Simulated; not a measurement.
Consider a (110) superlattice of 9 layers of Sn and 1 of GaSb (both in the zinc blende type), in-plane lattice that of GaSb; the cell holds Sn18Ga1Sb1; the substrate's cell, relaxed on its own mesh, departs from cubic by 0.3 %.

Computed with PBE (plane waves to 420 eV, PAW). Spin–orbit coupling is left out; with elements this heavy it can move edges by tenths of an eV. Its k-point mesh 7×5×2, Fermi–Dirac width 0.01 eV.

Predict its period and gap.


* **period**: 24.66 Å
* **in-plane lattice vector**: 4.400 Å
* **strain of bulk Sn held on this lattice, in plane and along the normal**: -6.55 and -6.87 %, then +6.53 %
* **PBE gap of the superlattice over the mesh and listed points off it**: closed, bands overlapping by 1.0 eV
